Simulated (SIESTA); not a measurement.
SIESTA run on Ba2Hg (P1, 3 atoms in the cell): self-consistent single point.

Computed with GGA PBEsol with spin-orbit coupling, numerical atomic orbitals TZP, PseudoDojo PBEsol fully relativistic norm-conserving potentials (rewritten from UPF to PSML) (SIESTA 5.4.2).

```
Ba2Hg
1.0
   -2.11409     2.11409     7.68045
    2.11409    -2.11409     7.68045
    2.11409     2.11409    -7.68045
Ba Hg
2 1
Direct
  0.36620   0.37235   0.99927
  0.62732   0.63338   0.99977
  0.00648   0.99426   0.00096
```

Reference input (self-consistent single point, DFT, GGA PBEsol, numerical atomic orbitals TZP, PseudoDojo PBEsol standard norm-conserving potentials (rewritten from UPF to PSML)): XC.functional = GGA; XC.authors = PBEsol; potentials = PseudoDojo PBEsol standard; PAO.BasisSize = TZP; PAO.EnergyShift = 0.01 Ry; MeshCutoff = 400 Ry; kgrid.MonkhorstPack = 4 4 6; OccupationFunction = FD; ElectronicTemperature = 100 meV; MaxSCFIterations = 150; SCF.Mixer.Method = Broyden; SCF.Mixer.Weight = 0.1. This run's input differs from it in these lines:

```diff
@@ -1,2 +1,2 @@
-# files in the folder: Ba.psml Hg.psml (PseudoDojo PBEsol standard)
+# files in the folder: Ba.psml Hg.psml (PseudoDojo PBEsol fully relativistic)
 SystemName  Ba2Hg
@@ -35,2 +35,8 @@
 ElectronicTemperature        100.0 meV
+Spin                         spin-orbit
+%block DM.InitSpin
+  1 0.00 0.00 0.00
+  2 0.00 0.00 0.00
+  3 0.00 0.00 0.00
+%endblock DM.InitSpin
```

The program printed (abridged):

```
        iscf     Eharris(eV)        E_KS(eV)     FreeEng(eV)     dDmax    Ef(eV) dHmax(eV)
   scf:    1    -5835.776150    -5981.391110    -5981.525872  4.323106 -0.924650 59.420478
     spin moment: {S} , |S| = {   -0.00000    0.00000   -0.00000 }     0.00000
   scf:    2    -6083.177553    -6046.749666    -6046.812271  1.903281 -1.707600 20.563071
     spin moment: {S} , |S| = {    0.00000   -0.00000    0.00000 }     0.00000
   scf:    3    -6055.001253    -6051.300910    -6051.368165  0.492344 -1.839786 10.987518
     spin moment: {S} , |S| = {    0.00000    0.00000    0.00000 }     0.00000
   [... lines left out ...]
     spin moment: {S} , |S| = {    0.00000   -0.00000    0.00000 }     0.00000
   scf:   12    -6053.353768    -6053.355797    -6053.422963  0.001887 -2.072123  0.003811
     spin moment: {S} , |S| = {    0.00000   -0.00000    0.00000 }     0.00000
   scf:   13    -6053.355833    -6053.355797    -6053.422963  0.000127 -2.072178  0.000521
     spin moment: {S} , |S| = {    0.00000   -0.00000    0.00000 }     0.00000
   scf:   14    -6053.355784    -6053.355797    -6053.422963  0.000019 -2.072182  0.000414
     spin moment: {S} , |S| = {   -0.00000   -0.00000   -0.00000 }     0.00000
SCF Convergence by DM+H criterion
max |DM_out - DM_in|         :     0.0000188186
max |H_out - H_in|      (eV) :     0.0004143891
SCF cycle converged after 14 iterations

Using DM_out to compute the final energy and forces

siesta: E_KS(eV) =            -6053.3558

siesta: E_KS - E_eggbox =     -6053.3558

siesta: Atomic forces (eV/Ang):
     1   -0.050360    0.049690   -1.290257
     2   -0.039380    0.058377    1.285383
     3    0.094428   -0.103127    0.006220
   Tot    0.004687    0.004940    0.001347
   Max    1.290257
   Res    0.609784    sqrt( Sum f_i^2 / 3N )
   Max    1.290257    constrained

Stress tensor Voigt[x,y,z,yz,xz,xy] (kbar):      -39.69      -39.67       -9.61        0.78        0.75        1.69
(Free)E + p*V (eV/cell)    -6050.8815
Target enthalpy (eV/cell)    -6053.4230

   [... lines left out ...]
siesta: FreeEng =     -6053.422963
   [... lines left out ...]
siesta:    -0.024772    0.001054    0.000465
siesta:     0.001054   -0.024758    0.000485
siesta:     0.000465    0.000485   -0.005998

siesta: Cell volume =        137.307292 Ang**3

siesta: Pressure (static):
siesta:                Solid            Molecule  Units
siesta:           0.00020159          0.00006655  Ry/Bohr**3
siesta:           0.01850956          0.00610997  eV/Ang**3
siesta:          29.65559210          9.78924542  kBar
```

The run converged in 14 iterations. Against the reference run the pressure goes from 3.89 to 2.97 GPa and the largest force goes from 1.414 to 1.292 eV/Å. The full log also holds: “initDM: WARNING: atom 1 has a closed-shell and cannot be polarized”. The full log also holds: “initDM: WARNING: atom 2 has a closed-shell and cannot be polarized”.

The starting cell comes from a database of computed structures (which also holds hypothetical and non-ambient phases and stackings), without a prior relaxation at this level. Its atoms were displaced at random from the sites of space group no. 139. The automatic TZP basis has no d functions on Ba, whose empty 5d states take part in bonding. The forces above 1 eV/Å and the pressure can therefore owe much to the basis, and so can their shifts between the two runs.

Cost on one core of a shared machine: roughly 80 s.
